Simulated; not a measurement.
# metastable Si (P6_3/mmc): the defect Si interstitial

All values below come from PBE, PAW (plane waves to 420 eV). A supercell of 96 sites (3×2×2 repeats of a cell of 8 atoms) was used; the energies come from a 2×2×2 shifted sampling of its zone. Site at the start: void with 6Si nearest, no. 2. Energies of charged states are corrected for periodic images (point charge plus alignment at distant sites). Dielectric constants: PBE linear response of the host. These values are not converged in cell size to better than tenths of an eV.  Spin–orbit coupling is left out. Each state is the lowest found from its start.

Formation energies E_f are given with the Fermi level at the valence-band maximum. Chemical conditions: host crystal and elements as references (Δμ(Si) = 0.011 eV; only phases computed here count, gases as isolated molecules at 0 K). Reference phases: Si: silicon.

The name describes the start; the neighbours show where the atoms ended.

Charges with a result: +2, +1, 0, −1, −2. Others weren't obtained, and one of them could lie lower, also by skipping a charge.

| charge | moment (μB) | largest move off a lattice site (Å) | neighbours of the last Si atom of the defect at the end (Å) | image correction with alignment (eV) | E_f, host crystal and elements as references (eV) | above the lowest spin state (eV) |
|---|---|---|---|---|---|---|
| +2† | not spin-polarised | 0.08 | Si 2.58, Si 2.58, Si 2.59, Si 2.59, Si 2.59, Si 2.59 | 0.66 | – | 0.00 |
| +1† | 1.0 | 0.09 | Si 2.57, Si 2.57, Si 2.58, Si 2.58, Si 2.62, Si 2.62 | 0.23 | – | 0.00 |
| 0† | not spin-polarised | 0.11 | Si 2.55, Si 2.55, Si 2.55, Si 2.55, Si 2.68, Si 2.69 | 0.00 | 3.48 | 0.00 |
| −1† | quenched | 0.18 | Si 2.47, Si 2.48, Si 2.48, Si 2.48, Si 2.48, Si 2.49 | -0.03 | – | 0.00 |
| −2† | not spin-polarised | 0.18 | Si 2.48, Si 2.48, Si 2.49, Si 2.49, Si 2.49, Si 2.49 | 0.12 | – | 0.00 |
| −2† | fractional | 0.11 | Si 2.56, Si 2.56, Si 2.60, Si 2.61, Si 2.61, Si 2.61 | 0.11 | – | 0.07 |

† Not settled in this cell, so no level is given: charge +2: level within 0.1 eV of a band edge or past it; charge +1: carriers not clearly localised; charge 0: carriers not clearly localised, level within 0.1 eV of a band edge or past it; charge −1: a level filled in part, carriers not clearly localised, level within 0.1 eV of a band edge or past it; charge −2: carriers not clearly localised, level within 0.1 eV of a band edge or past it.

Starting moments that weren't kept: charge −1 began with 1 μB and ended with 0.0.

No other site or start that was run ended lower by more than 0.1 eV.

Flagged in the runs: a doubtful potential alignment, a host whose relaxation on this sampling wasn't shown to rest.
